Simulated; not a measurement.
We look at the reaction energy. Reaction: 4 TiS2 (CdI2 type) + 1/2 H2 (gas) → Ti4HS8 (P3m1). The sign is products less reactants.

Ti4HS8 (P3m1), 13 atoms in the cell; this is a structure built by hand that this text hasn't matched to a measured one; metallic (partly filled levels) with PBE; spin state with PBE: run without spin, k-point mesh 6×6×6 on the run's own vectors.
```yaml
crystal:
  lattice:
    - [0.00000, 0.00000, 5.66264]
    - [6.76521, 0.00000, 0.00000]
    - [-3.38261, 5.85885, 0.00000]
  atoms:
    - { symbol: Ti, position: [0.00275, 0.65147, 0.82573] }
    - { symbol: S, position: [0.76130, 0.00000, 0.00000] }
    - { symbol: S, position: [0.24757, 0.33205, 0.16603] }
    - { symbol: Ti, position: [0.00275, 0.17427, 0.82573] }
    - { symbol: S, position: [0.74661, 0.49981, 0.99961] }
    - { symbol: S, position: [0.24757, 0.83397, 0.16603] }
    - { symbol: Ti, position: [0.00275, 0.17427, 0.34853] }
    - { symbol: S, position: [0.74661, 0.49981, 0.50019] }
    - { symbol: S, position: [0.24757, 0.83397, 0.66795] }
    - { symbol: Ti, position: [0.00189, 0.66667, 0.33333] }
    - { symbol: S, position: [0.74661, 0.00039, 0.50019] }
    - { symbol: S, position: [0.26392, 0.33333, 0.66667] }
    - { symbol: H, position: [0.52003, 0.00000, 0.00000] }
```

TiS2 (CdI2 type, P-3m1), 3 atoms in the cell; metallic (partly filled levels) with PBE; spin state with PBE: run without spin, k-point mesh 12×12×6 on the run's own vectors.
```xyz
3
Lattice="3.3591 0.0000 0.0000 -1.6796 2.9091 0.0000 0.0000 0.0000 5.5178" Properties=species:S:1:pos:R:3 pbc="T T T"
Ti     0.0000     0.0000     0.0000
S      0.0000     1.9394     1.4289
S      1.6796     0.9697     4.0889
```

An isolated H2 molecule (singlet) in a box of 11 × 11 × 13 Å.

All numbers come from an electronic-structure code, plane waves with PAW, the program's default PAW set, cutoff 420 eV, 500 eV for r2SCAN. The structures are at rest with PBE+D3(BJ); other levels are single points on them. Neutral cells; Fermi-Dirac smearing of at most 0.05 eV in the solids, energies taken to zero width. The lattices are those relaxed with PBE+D3(BJ), so at other levels the solids can be strained, which adds to the spread. A dispersion term (D3(BJ), or D4 for r2SCAN) was computed beside these levels and is taken off wherever the name lacks it. Static lattices, no vibrational contributions. The structures are the rest points that the relaxations reached, not proven lowest.

Predict the value from r2SCAN+D4.

0.26 eV, for 4 TiS2 (CdI2 type) + 1/2 H2 (gas) → Ti4HS8 (P3m1).

List the value at the remaining levels and say how far they part.


```json
[
 {"Level": "PBE+D3(BJ)", "value (eV)": "0.25", "less r2SCAN+D4": "-0.01"},
 {"Level": "r2SCAN", "value (eV)": "0.24", "less r2SCAN+D4": "-0.02"}
]
```

The levels shown span only 0.02 eV, too little to tell them apart.
